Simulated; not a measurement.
Start from AlAs in the zinc blende structure (space group F-43m, No. 216; a = 5.674 Å). Axes: x, y, z lie along the cube axes.

Level of theory: DFT with PBEsol, PAW potentials and a 420 eV plane-wave cutoff, scalar-relativistic without spin-orbit coupling, earlier PAW set.

Strains are applied to the cell and any free atomic positions relax; under biaxial strain the out-of-plane vector relaxes too.

One change was made to it. Results:

```csv
quantity,base,after
smallest direct gap,1.91 eV,1.93 eV
```

Question: Name the change that was made.
(A) biaxial strain −0.51 %, plane normal [001], relaxed out of plane
(B) isotropic strain −3.88 %
(C) biaxial strain +4.88 %, plane normal [001], relaxed out of plane
(D) biaxial strain +1.75 %, plane normal [110], relaxed out of plane

Answer: A, biaxial strain −0.51 %, plane normal [001], relaxed out of plane. The direct gap at Γ widens when the crystal is compressed and narrows when it is stretched. The small rise fits the slight compression; isotropic strain of −3.88 % would raise the gap far more, and both tensile strains would lower it.

Stability against distortions was not tested.
